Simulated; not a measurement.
# How the c axis length of BN (P6₃/mmc, No. 194; start mp-7991) moves with the method

No measured value is used here. The cell is layered BN with two flat sheets, stacked so that N lies over N and B over the hollow of the next ring. It isn't the usual stacking of hexagonal BN, where B lies over N, so these lengths aren't those of ordinary h-BN.

### Question
Put these levels in order of the c axis length that they give for BN (P6₃/mmc, No. 194; start mp-7991), smallest first: PBE, PBE-D3(BJ), PBEsol.

### Answer
PBE-D3(BJ) (7.098 Å), PBEsol (8.063 Å), PBE (8.984 Å)

PBEsol, PBE, PBE-D3(BJ): the relaxation could not lower the start's symmetry, so the cell can be a saddle point above a distorted one. The program's density-functional and Hartree–Fock values are scalar-relativistic unless marked +SOC, with PAW data made under PBE.

A start named mp-… is a Materials Project structure, which can be a computed phase never made.
